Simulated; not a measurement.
## A computed series for Cs2SnI6: pressure series

The reference is Cs2SnI6 (space group Fm-3m, No. 225).

```cif
data_Cs8I24Sn4
_chemical_formula_sum 'Cs8 Sn4 I24'
_space_group_name_H-M_alt 'Fm-3m'
_space_group_IT_number 225
_space_group_name_Hall '-F 4 2 3'
_cell_length_a 11.55025
_cell_length_b 11.55025
_cell_length_c 11.55025
_cell_angle_alpha 90.000
_cell_angle_beta 90.000
_cell_angle_gamma 90.000
loop_
_atom_site_label
_atom_site_type_symbol
_atom_site_symmetry_multiplicity
_atom_site_Wyckoff_symbol
_atom_site_fract_x
_atom_site_fract_y
_atom_site_fract_z
_atom_site_occupancy
Cs1 Cs 8 c 0.25000 0.25000 0.25000 1
Sn1 Sn 4 a 0.00000 0.00000 0.00000 1
I1 I 24 e 0.00000 0.00000 0.24848 1
```
(The calculation used a cell of 9 atoms; values per cell refer to that cell.)

Cell and atoms are relaxed at each pressure.

Method: Kohn–Sham DFT with the PBEsol functional, run with PAW and 420 eV plane waves, no spin-orbit coupling.

Computed cases, in order: pressure −1 GPa; 0 GPa (base); pressure 0.3 GPa; pressure 0.7 GPa; pressure 1.5 GPa; pressure 3 GPa; pressure 5 GPa; pressure 7.5 GPa; pressure 10 GPa.

**Question.** Between which two neighbouring cases does the band gap open or close?

**Answer.** Between pressure −1 GPa (0.55 eV) and 0 GPa (base) (zero). The whole series: pressure −1 GPa: 0.55 eV; 0 GPa (base): zero; pressure 0.3 GPa: zero; pressure 0.7 GPa: zero; pressure 1.5 GPa: zero; pressure 3 GPa: zero; pressure 5 GPa: zero; pressure 7.5 GPa: zero; pressure 10 GPa: zero.

Spin-orbit coupling, missing from the scalar runs, can matter with I. Load acts through the strain it causes; cell and atoms are relaxed under it. Whether these cells are dynamically stable was not tested. Competing high-pressure phases were not computed. All final runs are without spin polarisation. The zero or small gap of Cs2SnI6 can change with the level of theory.
